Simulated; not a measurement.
```
CELL_PARAMETERS angstrom
      3.35015     3.28982    -0.00074
     -3.57047     3.50500     0.00085
     -0.00391    -0.00174    11.25238
ATOMIC_POSITIONS crystal
  Ti 0.49556 0.99867 0.21352
  Zr 0.49631 0.99875 0.72266
  Ti 0.99591 0.49899 0.28002
  Ti 0.99662 0.49871 0.79263
  Ti 0.99655 0.99808 0.96948
  Ti 0.99639 0.99859 0.45686
  Ti 0.49703 0.49830 0.03597
  Zr 0.49673 0.49873 0.52682
  O  0.26837 0.66949 0.18231
  O  0.26013 0.65178 0.68572
  O  0.72378 0.32778 0.18221
  O  0.73279 0.34552 0.68570
  O  0.20618 0.67955 0.42367
  O  0.23315 0.67544 0.93807
  O  0.78623 0.31746 0.42355
  O  0.75946 0.32145 0.93804
  O  0.26867 0.16919 0.06728
  O  0.26012 0.15186 0.56374
  O  0.72412 0.82745 0.06722
  O  0.73277 0.84561 0.56380
  O  0.23298 0.17552 0.31142
  O  0.20632 0.17957 0.82591
  O  0.75927 0.82147 0.31146
  O  0.78638 0.81750 0.82586
```

Level of theory: PBE (plane waves to 420 eV, PAW). No spin–orbit coupling; the runs are not spin-polarised; PBE gaps are too small against experiment. Its k-point mesh 5×5×2, Fermi–Dirac width 0.01 eV.

Question: Give the composition and order of this alloy cell, and its volume, bond lengths and gap.

Answer: A 24-atom cell of (Zr,Ti)O2 started in the tetragonal zirconia type structure, site fractions Zr 0.250, Ti 0.750, short-range order -0.11 among the nearest mixed sites of the first mixed sublattice (0 is random, a negative value favours unlike neighbours), space group P-1 at the end.
```
Quantity                                                                                        Result
--------------------------------------------------------  --------------------------------------------
volume per atom                                                                               11.01 Å³
O–Ti bonds (within 1.22 times the sum of covalent radii)  1.996 Å on average, from 1.879 to 2.161 (36)
O–Zr bonds (within 1.22 times the sum of covalent radii)  2.116 Å on average, from 2.017 to 2.248 (12)
PBE gap over the mesh and listed points off it                                                 2.70 eV
```
